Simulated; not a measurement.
A 55-atom cell of C interstitial in tetragonal WSi2, charge 0, off equilibrium (a step of a relaxation). These are PBE, PAW (plane waves to 420 eV) values and carry that method's errors. 4×4×4 shifted k-points, no spin polarisation. The relaxation began from host sites. No random moves were made, so the site's symmetry is held. Other starts of this defect can end lower.

```
55
Lattice="9.688 0.000 0.000 0.000 9.688 0.000 0.000 0.000 7.868" Properties=species:S:1:pos:R:3 pbc="T T T"
W      0.000    -0.056    -0.022
W      1.670     1.615     3.956
Si     0.000    -0.224     2.612
Si     0.000     0.008     5.240
Si     1.839     1.615     1.321
Si     1.606     1.615     6.562
W      0.000     3.285    -0.022
W      1.616     4.846     3.938
Si     0.000     3.453     2.612
Si     0.000     3.221     5.240
Si     1.641     4.862     1.290
Si     1.612     4.846     6.562
W      0.000     6.458     0.005
W      1.616     8.071     3.938
Si     0.000     6.458     2.633
Si     0.000     6.458     5.249
Si     1.641     8.055     1.290
Si     1.612     8.070     6.562
W      3.232    -0.001    -0.004
W      4.844     1.615     3.929
Si     3.247    -0.026     2.644
Si     3.232     0.003     5.240
Si     4.844     1.615     1.301
Si     4.844     1.615     6.553
W      3.232     3.231    -0.004
W      4.844     4.852     3.943
Si     3.247     3.255     2.644
Si     3.232     3.226     5.240
Si     4.844     4.853     1.300
Si     4.844     4.859     6.554
W      3.237     6.458    -0.009
W      4.844     8.065     3.943
Si     3.238     6.458     2.634
Si     3.245     6.458     5.248
Si     4.844     8.064     1.300
Si     4.844     8.057     6.554
W      6.456    -0.001    -0.004
W      8.017     1.615     3.956
Si     6.440    -0.026     2.644
Si     6.456     0.003     5.240
Si     7.849     1.615     1.321
Si     8.081     1.615     6.562
W      6.456     3.231    -0.004
W      8.072     4.846     3.938
Si     6.440     3.255     2.644
Si     6.456     3.226     5.240
Si     8.047     4.862     1.290
Si     8.076     4.846     6.562
W      6.450     6.458    -0.009
W      8.072     8.071     3.938
Si     6.449     6.458     2.634
Si     6.443     6.458     5.248
Si     8.047     8.055     1.290
Si     8.076     8.070     6.562
C      0.000     1.615     1.967
```

Question: Which atoms (counted from 1) feel the largest forces, and how much energy is released by the end of this relaxation?

Answer: 
```csv
atom,Fx,Fy,Fz,size (eV/Å)
W8,0.17,0.14,-0.10,0.24
W14,0.17,-0.14,-0.10,0.24
W25,0.14,0.17,0.10,0.24
W19,0.14,-0.17,0.10,0.24
W50,-0.17,-0.14,-0.10,0.24
W43,-0.14,0.17,0.10,0.24
W44,-0.17,0.14,-0.10,0.24
W37,-0.14,-0.17,0.10,0.24
```
Relaxation lowers the energy by 0.020 eV.
